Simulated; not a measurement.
# Hydrogenated amorphous silicon (Si$_{133}$H$_{10}$)

Preparation: random packing, an ab initio melt and quench, and a relaxation. The hot cell started wider than the set density and was brought back towards it in steps. It is a model cell: composition and starting density were chosen by hand, and all elements were melted together. No dispersion term was used.

Computed with PBE, scalar-relativistic without spin-orbit coupling (plane waves to 420 eV, PAW). Geometry, pressure, stress and energy are those of the PBE run. Its sampling: a 2×2×2 Γ-centred mesh; Fermi-Dirac width 0.05 eV; no spin polarisation. The levels at the Fermi energy are partly filled. A closed spacing in one fast-quenched cell at PBE doesn't show the material to be a metal.

```yaml
number_of_atoms_in_the_cell: 143
Density (volume relaxed, without dispersion): 2.27 g/cm^3
volume_per_atom: 19.15 Å³
Pressure on a 2×2×2 Γ-centred mesh: 0.06 GPa
Largest force and stress component on that mesh (the relaxation ran on the zone centre alone): 0.19 eV/Å and 0.4 GPa
Energy relative to silicon + H2 gas (lowest mix at this level among the phases computed, not always the ambient ones): 314 meV/atom
Gap on a 2×2×2 Γ-centred mesh (PBE): within the smearing (under twice its width)
```

Bonds are counted up to Si-Si 2.70 Å, Si-H 1.76 Å, H-H 0.90 Å.

```yaml
Mean coordination of Si: 4.06 (2 with 3, 121 with 4, 10 with 5)
Mean coordination of H: 1.20 (8 with 1, 2 with 2)
Mean Si-Si bond: 2.397 Å (spread 0.063 Å, 264 counted)
Mean Si-H bond: 1.576 Å (spread 0.088 Å, 12 counted)
```

Its density started from a set value of 2.20 g/cm³. The simulated quench (nominally 1100 K/ps over its main leg) is rapid and tends to freeze in more defects than a deposited or slowly cooled glass has. Values belong to this one cell and scatter from quench to quench. Volume and shape were free in the relaxation. On a 2×2×2 Γ-centred mesh force components of up to 0.19 eV/Å stay, since the relaxation ran on the zone centre alone.
